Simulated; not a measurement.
The parent structure is InSb in the zinc blende structure (space group F-43m, No. 216).

```
CELL_PARAMETERS angstrom
      0.00000     3.27807     3.27807
      3.27807     0.00000     3.27807
      3.27807     3.27807     0.00000
ATOMIC_POSITIONS crystal
  In 0.00000 0.00000 0.00000
  Sb 0.25000 0.25000 0.25000
```

Cartesian axes are those of the cell as printed.

Calculations: r2SCAN (PAW; 500 eV plane waves; spin-orbit coupling left out).

Base values:

* **Valley order**: Γ 0.02 eV; L along ⟨111⟩ 0.77 eV; a point along ⟨100⟩, about 0.8 Å⁻¹ from Γ 1.48 eV
* **Volume per atom**: 35.23 Å³
* **Pressure**: 0.0 GPa

Now apply this change: compressive biaxial strain of 1.00 % in the plane normal to [001], as in epitaxy on a mismatched substrate; the out-of-plane cell vector and the atoms relax.

### Question
What does the calculation give for the valley order after the change?

### Answer
The valley order (the lowest conduction-band minima on the path, energy above the VBM, named in the base's zone) changes from Γ 0.02 eV; L along ⟨111⟩ 0.77 eV; a point along ⟨100⟩, about 0.8 Å⁻¹ from Γ 1.48 eV to Γ 0.04 eV; L along [111] 0.75 eV; a point along [010], about 0.8 Å⁻¹ from Γ 1.38 eV; a point along [001], about 0.8 Å⁻¹ from Γ 1.54 eV.

### Question
How does this affect the volume per atom?

### Answer
The volume per atom shrinks by 0.34 Å³ (35.23 Å³ → 34.89 Å³).

### Question
What happens to the energy relative to the base?

### Answer
The energy rises by 1.4 meV/atom.

### Question
How does this affect the pressure?

### Answer
The pressure (mean of the normal stresses, compression positive) goes from zero to 0.4 GPa.

Spin-orbit coupling, missing from these runs, is strong in InSb: it splits the valence-band top and raises the VBM by more than the small Γ gaps given here, so all valley energies above the VBM would be lower with it. No phonon test of stability was made. All final runs are without spin polarisation.
